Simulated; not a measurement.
Consider GaAs in the zinc blende structure (space group F-43m, No. 216; a = 5.7461 Å).

(Cell as relaxed with PBE.)

Levels (PAW, earlier PAW set): PBE (420 eV, without spin-orbit coupling); r2SCAN (500 eV, no spin-orbit coupling).

Each level relaxes its own structure.

| base | PBE | r2SCAN |
|---|---|---|
| volume per atom | 23.71 Å³ | 22.73 Å³ |
| lattice parameter a | 5.746 Å | 5.666 Å |
| band gap | 0.16 eV | 0.97 eV |

Perturbation: every lattice vector is shortened by 0.91 %, atoms relaxed at fixed cell.

| quantity | PBE | r2SCAN |
|---|---|---|
| valley order (the lowest conduction-band minima on the path, energy above the VBM, named in the base's zone) | Γ 0.36 eV; L along ⟨111⟩ 0.95 eV; a point along ⟨100⟩, about 0.9 Å⁻¹ from Γ 1.45 eV | … |
| mean gap deformation potential ΔEg/Δln V | -7.3 eV | … |
| electron mass (principal values) | 0.022 mₑ (at Γ) | … |

Q: What does r2SCAN give?

A: 
- valley order (the lowest conduction-band minima on the path, energy above the VBM, named in the base's zone), r2SCAN: Γ 1.19 eV; L along ⟨111⟩ 1.44 eV; a point along ⟨100⟩, about 1.0 Å⁻¹ from Γ 1.68 eV
- mean gap deformation potential ΔEg/Δln V, r2SCAN: -8.1 eV
- electron mass (principal values), r2SCAN: 0.061 mₑ (at Γ)

Both order the valleys alike; PBE's mean gap deformation potential ΔEg/Δln V lies 0.8 eV above r2SCAN's. Neither level is exact; r2SCAN is the comparison here, not a measurement.

The cells carry an imposed strain or load. Masses are band curvatures over ±0.01 Å⁻¹ around the edge. One number stands for values within 4 % of each other. No phonon test of stability was made. A zero or small gap of GaAs can be the functional's error rather than a property of the material.
